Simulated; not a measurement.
Spinel HgCr2O4 was calculated with PBEsol-D3(BJ) (PAW).

Settings: plane-wave cutoff 520 eV, 8×8×8 k mesh, Fermi–Dirac smearing 0.01 eV, spin-polarised with parallel moments, scalar-relativistic PAW data made under PBE.

A third-order Birch–Murnaghan fit to the energies gives V0 = 11.368 Å³/atom, B0 = 185 GPa, B′ = 4.7.

```tsv
V (Å³/atom)	P (GPa)
10.913	(withheld)
11.141	3.92
11.368	-0.01
11.595	(withheld)
11.823	(withheld)
```

Question: Estimate the withheld pressures from this fit; the answers are the runs' own values.

Answer: 
- 10.913, P (GPa): 8.31
- 11.595, P (GPa): -3.50
- 11.823, P (GPa): -6.63

The formula P = (3/2) B0 (x^(7/3) − x^(5/3)) [1 + (3/4)(B′ − 4)(x^(2/3) − 1)] with x = V0/V meets the computed pressures within 0.02 GPa when these rounded values are put in.

Note: the magnetic order was assumed, not searched for or taken from measurement; functionals without U or exact exchange can leave correlated insulators metallic, so the missing gap need not be real.

Spin–orbit coupling is not included; it can open a gap where bands touch, and shift volumes and moduli.

The computed numbers hold no vibrational or temperature effects.

The program is a first-principles code.
